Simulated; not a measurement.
# Effect of uniaxial strain ε_zz = −0.50 % on MgSe

The reference is MgSe in the rock salt structure (space group Fm-3m, No. 225; a = 5.4724 Å). Axes: x, y, z lie along the cube axes.

Modification: uniaxial strain ε_zz = −0.50 %, all other strain components held at zero; the atoms relax in the strained cell.

The values are results of r2SCAN (plane waves to 500 eV, PAW, no SOC), not measurements. k-mesh 10×10×10 (Γ-centred); smearing 0.05 eV (Fermi–Dirac).

| quantity | base | changed | shift |
|---|---|---|---|
| volume per atom | 20.48 Å³ | 20.38 Å³ | -0.10 Å³ |
| space group | Fm-3m (No. 225) | I4/mmm (No. 139) | – |
| energy relative to the base (free energy F) | 0 meV/atom | +0.2 meV/atom | +0.2 meV/atom |
| pressure (mean of the normal stresses, compression positive) | -0.01 GPa | 0.33 GPa | +0.34 GPa |
| band gap | 2.48 eV | 2.46 eV | -0.02 eV |
| gap character | – | indirect, Γ → M | – |
| smallest direct gap | 3.44 eV | 3.47 eV | +0.03 eV |
| electron mass | 0.48 mₑ along k, 0.25 mₑ across (at X) | 0.48 mₑ along k, 0.25 mₑ across (at X) | – |
| valence-band top at Γ (three highest levels, from the VBM) | 0.00, 0.00, 0.00 eV | 0.00, 0.00, -0.03 eV | – |
| valley order (the lowest conduction-band minima on the path, energy above the VBM, named in the base's zone) | X along ⟨100⟩ 2.48 eV; Γ 3.44 eV | X along [001] 2.46 eV; X along [100] 2.49 eV; Γ 3.47 eV | – |
| stress (xx, yy, zz, yz, xz, xy; compression positive) | – | (0.18, 0.18, 0.63, 0.00, 0.00, 0.00) GPa | – |

Final structure:

```yaml
crystal:
  lattice:
    - [0.00000, 2.73618, 2.72250]
    - [2.73618, 0.00000, 2.72250]
    - [2.73618, 2.73618, 0.00000]
  atoms:
    - { symbol: Mg, position: [0.00000, 0.00000, 0.00000] }
    - { symbol: Se, position: [0.50000, 0.50000, 0.50000] }
```

Cost of the whole job for the changed cell (relaxation, final SCF and bands): very roughly 21 core-seconds.

Effective masses come from finite differences of ±0.01 Å⁻¹. Along k means along the line from Γ to the band edge. No phonon test of stability was made. k-point labels follow each cell's own Brillouin zone.

The program is a code for electronic structure.
